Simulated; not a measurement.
(ZnSe)6/(CdS)6 zinc blende (001) superlattice on ZnSe (CdS held in this type, which need not be the stable form)

A (001) superlattice of 6 double layers of ZnSe and 6 of CdS (both in the zinc blende type), in-plane lattice that of ZnSe; the cell holds Zn6Se6Cd6S6; its two interfaces are unlike, and offsets are their mean (CdS held in this type, which need not be the stable form). Offsets are the edge of CdS less that of ZnSe.

Values marked by level come from PBE (plane waves to 420 eV, PAW); r2SCAN (plane waves to 500 eV, PAW); HSE06 (plane waves to 420 eV, PAW). Geometries and values that name no level are of the first. No spin–orbit coupling; PBE gaps are too small against experiment. Its k-point mesh 6×6×1, Fermi–Dirac width 0.01 eV. HSE06 ran on meshes of its own (4×4×1, 5×5×4, 5×5×3); its edges and gaps are taken over the mesh and over extra points off it, mostly where PBE has its edges.

| Quantity | Value |
|---|---|
| period | 35.76 Å |
| in-plane lattice vector | 4.054 Å |
| strain of bulk CdS held on this lattice, in plane and along the normal | -3.25 %, then +4.47 % |
| PBE gap of the superlattice over the mesh and listed points off it | 0.84 eV |
| HSE06 gap of the superlattice over the mesh and listed points off it | 1.80 eV |
| r2SCAN gap of the superlattice over the mesh and listed points off it | 1.28 eV |
| valence offset, CdS less ZnSe (PBE) | -0.33 eV |
| conduction offset, CdS less ZnSe (PBE) | -0.49 eV |
| alignment (PBE) | type II (staggered) |
| valence offset, CdS less ZnSe (HSE06 edges on the PBE line-up) | -0.34 eV |
| conduction offset, CdS less ZnSe (HSE06 edges on the PBE line-up) | -0.60 eV |
| alignment (HSE06 edges on the PBE line-up) | type II (staggered) |
| valence offset with the HSE06 line-up | -0.41 eV |
| conduction offset with the HSE06 line-up | -0.67 eV |
| valence offset (r2SCAN) | -0.37 eV |
| conduction offset (r2SCAN) | -0.65 eV |
| alignment (r2SCAN) | type II (staggered) |

```
CELL_PARAMETERS angstrom
      4.05397     0.00000     0.00000
      0.00000     4.05397     0.00000
      0.00000     0.00000    35.75559
ATOMIC_POSITIONS crystal
  Zn 0.00000 0.00000 0.99939
  Se 0.50000 0.00000 0.03939
  Zn 0.50000 0.50000 0.07936
  Se 0.00000 0.50000 0.11944
  Zn 0.00000 0.00000 0.15950
  Se 0.50000 0.00000 0.19956
  Zn 0.50000 0.50000 0.23963
  Se 0.00000 0.50000 0.27969
  Zn 0.00000 0.00000 0.31976
  Se 0.50000 0.00000 0.35982
  Zn 0.50000 0.50000 0.39994
  Se 0.00000 0.50000 0.43969
  Cd 0.00000 0.00000 0.48739
  S  0.50000 0.00000 0.53073
  Cd 0.50000 0.50000 0.57406
  S  0.00000 0.50000 0.61734
  Cd 0.00000 0.00000 0.66062
  S  0.50000 0.00000 0.70390
  Cd 0.50000 0.50000 0.74718
  S  0.00000 0.50000 0.79047
  Cd 0.00000 0.00000 0.83374
  S  0.50000 0.00000 0.87703
  Cd 0.50000 0.50000 0.92030
  S  0.00000 0.50000 0.96385
```
